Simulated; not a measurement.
Take Ti₂AlN (space group P6_3/mmc, No. 194; a cell from a computed database, its experimental status unchecked) as the base.

```cif
data_Al2N2Ti4
_chemical_formula_sum 'Ti4 Al2 N2'
_space_group_name_H-M_alt 'P63/mmc'
_space_group_IT_number 194
_space_group_name_Hall '-P 6c 2c'
_cell_length_a 2.96412
_cell_length_b 2.96412
_cell_length_c 13.53408
_cell_angle_alpha 90.000
_cell_angle_beta 90.000
_cell_angle_gamma 120.000
loop_
_atom_site_label
_atom_site_type_symbol
_atom_site_symmetry_multiplicity
_atom_site_Wyckoff_symbol
_atom_site_fract_x
_atom_site_fract_y
_atom_site_fract_z
_atom_site_occupancy
Ti1 Ti 4 f 0.33333 0.66667 0.08498 1
Al1 Al 2 d 0.66667 0.33333 0.25000 1
N1 N 2 a 0.00000 0.00000 0.00000 1
```

Computed with PBEsol (plane waves to 420 eV, PAW, no spin-orbit coupling).

One change was made to it. Results:

| quantity | base | after |
|---|---|---|
| c/a ratio | 4.566 | 4.490 |
| volume per atom | 12.87 Å³ | 13.62 Å³ |

### Question
Which of these changes matches the shifts?
A) N → C
B) Al → Sb
C) Al → B

### Answer
A, N → C. For comparison, the volume per atom in the other runs: Al → Sb gives 14.15 Å³; Al → B gives 10.48 Å³.

No phonon test of stability was made. As relaxed here, Ti2SbN and Ti2BN are hypothetical phases, not in the database extracts checked. For Ti2AlC in this form, whether it has been made was not checked. All final runs are without spin polarisation. Ti2BN changed shape or symmetry markedly on relaxing and may have left the parent's structure type.

The program is a code for electronic structure.
